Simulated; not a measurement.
## A computed series for OsSb2: carrier doping

Start from OsSb$_{2}$ (space group Pnnm, No. 58).

```
CELL_PARAMETERS angstrom
      5.95457     0.00000     0.00000
      0.00000     6.68810     0.00000
      0.00000     0.00000     3.20450
ATOMIC_POSITIONS crystal
  Sb 0.31890 0.85764 0.50000
  Sb 0.68110 0.14236 0.50000
  Sb 0.81890 0.64236 0.00000
  Sb 0.18110 0.35764 0.00000
  Os 0.50000 0.50000 0.50000
  Os 0.00000 0.00000 0.00000
```

Carriers are added at fixed cell with a uniform background; the Fermi–Dirac width is that of 300 K.

Method: Kohn–Sham DFT with the PBEsol functional, run with PAW and 420 eV plane waves, spin-orbit coupling left out.

Candidates:
(a) electrons 1.0×10^22 cm⁻³
(b) holes 7.0×10^21 cm⁻³
(c) electrons 5.0×10^21 cm⁻³
(d) holes 5.0×10^21 cm⁻³
(e) electrons 7.0×10^21 cm⁻³

For the base:

The gap between the host's bands is 0.33 eV.

### Question
Order them by gap between the host's bands, highest first.

### Answer
(a) electrons 1.0×10^22 cm⁻³ (0.57 eV), (e) electrons 7.0×10^21 cm⁻³ (0.50 eV), (c) electrons 5.0×10^21 cm⁻³ (0.46 eV), (d) holes 5.0×10^21 cm⁻³ (0.27 eV), (b) holes 7.0×10^21 cm⁻³ (0.24 eV)

Carriers are added with a uniform compensating background; total energy and stress of such cells depend on the potential's zero and are not compared; many-body gap narrowing is missing at this level. Spin-orbit coupling, missing from the scalar runs, can matter with Os and Sb. No phonon test of stability was made.
